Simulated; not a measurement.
Starting structure for NH3 on the 1x1 (110) surface of zinc-blende InP (cut with top plane In + P), one in a 2x1 cell, started at the site 'top P'.

Host crystal: zinc-blende InP, with a band gap (PBE, scalar-relativistic without spin-orbit coupling).

```
CELL_PARAMETERS angstrom
      8.42871     0.00000     0.00000
      0.00000     5.96000     0.00000
      0.00000     0.00000    27.50000
ATOMIC_POSITIONS crystal
  In 0.25000 0.55028 0.36260
  In 0.75000 0.55028 0.36260
  P  0.00000 0.76054 0.33871
  P  0.50000 0.76054 0.33871
  In 0.00000 0.97719 0.42064
  In 0.50000 0.97719 0.42064
  P  0.25000 0.22817 0.42353
  P  0.75000 0.22817 0.42353
  In 0.25000 0.48180 0.50000
  In 0.75000 0.48180 0.50000
  P  0.00000 0.73588 0.50000
  P  0.50000 0.73588 0.50000
  In 0.00000 0.97718 0.57935
  In 0.50000 0.97718 0.57935
  P  0.25000 0.22815 0.57648
  P  0.75000 0.22815 0.57648
  In 0.25000 0.55027 0.63740
  In 0.75000 0.55027 0.63740
  P  0.00000 0.76053 0.66129
  P  0.50000 0.76053 0.66129
  N  0.00000 0.76053 0.74201
  H  0.11152 0.76053 0.75583
  H  0.94424 0.89712 0.75583
  H  0.94424 0.62394 0.75583
```

These are PBE (plane waves to 420 eV, PAW) values and carry that method's errors.

Set-up: 24 atoms, 8.9 Å thick at the start under the adsorbate (thin: gaps and levels are the slab's own); mesh 3x4x1; 0.01 eV smearing; dipole correction on; 8 atoms held, the rest relaxed; no symmetry held; no spin, no spin-orbit, no U, no dispersion correction. Held atoms (counted from 1): 1, 2, 3, 4, 5, 6, 7, 8.

Which atoms move most when this structure relaxes, how far, and what energy is gained?

the energy falls by 1.98 eV. At the end it is bonded to In. In PBE it is, or lies within 0.03 eV of, the lowest of the starts that converged. Moves over a fifth of the largest (Å, atoms counted from 1):

```
atom    Δx     Δy     Δz
----  ----  -----  -----
H22   1.98  -3.76  -1.52
H23   2.56  -3.61  -0.44
N21   2.10  -3.14  -1.02
H24   1.75  -2.94  -1.53
```

Path of the relaxation:

| step | E − E_final (eV) |
|---|---|
| 1 | 1.983 |
| 10 | 0.873 |
| 19 | 0.848 |
| 28 | 0.838 |
| 36 | 0.711 |
| 45 | 0.297 |
| 53 | 0.053 |
| 64 | 0.000 |
